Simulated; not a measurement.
O on the 1x1 (111) surface of fcc Ni, started ferromagnetic, one in a 1x1 cell, energies for each (5.4 Å²). Energies are against ½ O2(g), without zero-point or thermal terms; each row is named by its start.

Level of theory: PBE (plane waves to 420 eV, PAW).

**Question.** Which site binds most strongly?
(A) top Ni
(B) hollow Ni-Ni-Ni over Ni at depth 2.0 Å
(C) hollow Ni-Ni-Ni over Ni at depth 4.0 Å

**Answer.** C, hollow Ni-Ni-Ni over Ni at depth 4.0 Å. Adsorption energies: hollow Ni-Ni-Ni over Ni at depth 4.0 Å -0.85 eV; hollow Ni-Ni-Ni over Ni at depth 2.0 Å -0.72 eV; top Ni 0.32 eV. The two hollows ended in different magnetic states: the outermost Ni layer's moment is -0.24 μB, against the layers below, with O over Ni at depth 2.0 Å, but 0.27 μB, along them, at depth 4.0 Å. The gap between the hollows therefore holds a magnetic part besides that of the site.
